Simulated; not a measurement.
BeTe under load (space group I-4m2), PBEsol with spin-orbit coupling, rigid bands. Condition of this run: biaxial stress xx = yy = -2 GPa (compression positive) (the target of the relaxation). Band gap 1.37 eV, N_c = 8.61e18 cm⁻³ and N_v = 4.62e18 cm⁻³ at 300 K, conductivity masses along z (a = (0.00, 2.86, 2.76) Å; b = (2.86, 0.00, 2.76) Å; c = (2.86, 2.86, 0.00) Å) of 1.57 mₑ (electrons) and 0.314 mₑ (holes). Take k_BT = 0.02585 eV.

Q: Find the intrinsic carrier density and the intrinsic Fermi level.

A: n_i = √(N_c N_v) exp(−E_g/2k_BT) = 6.31e18 × exp(−26.50) = 2.0e7 cm⁻³. The level lies (k_BT/2) ln(N_v/N_c) = -8 meV from mid-gap (positive towards the conduction band). Each 0.1 eV added to the gap lowers n_i by a factor of 6.9.

Q: What thermal injection velocity √(2k_BT/πm) limits a ballistic channel along the direction named?

A: 4.29e6 cm/s for electrons and 9.60e6 cm/s for holes, a ratio of √(m_h/m_e) = 0.447, for dilute carriers.

Q: A film of it is 3 nm thick, with its normal along the direction named. Estimate the confinement energies in an infinite well.

A: ħ²π²/(2m t²) = 0.376 eV·nm²/(m/mₑ × t²) gives 26.6 meV for electrons and 133 meV for holes, so the gap would widen to about 1.53 eV. Finite barriers and nonparabolic bands lower this, and with several valleys or bands the heaviest mass along the normal sets the lowest level, not this average.

Rigid bands with the computed gap; masses take one relaxation time for all states.
